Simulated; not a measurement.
Consider FeGe (space group P2_13, No. 198; a = 4.664 Å; ferromagnetic).

(Cell as relaxed with PBE.)

Levels (PAW): PBE (420 eV, without spin-orbit coupling); PBEsol (420 eV, no SOC).

Each level relaxes its own structure.

```tsv
quantity	PBE	PBEsol
volume per atom	12.68 Å³	12.14 Å³
lattice parameter a	4.664 Å	4.597 Å
band gap	zero	zero
magnetic state	ferromagnetic	ferromagnetic
largest site moment	1.16 μB	1.09 μB
```

PBE's volume per atom lies 0.54 Å³ above PBEsol's (4.5 %); PBE's lattice parameter a lies 0.0677 Å above PBEsol's (1.5 %); PBE's largest site moment lies 0.07 μB above PBEsol's; the two agree on the band gap and magnetic state. Neither level is exact; PBEsol is the comparison here, not a measurement.

Other magnetic orders, which the real material may have, were not ruled out. Whether these cells are dynamically stable was not tested.
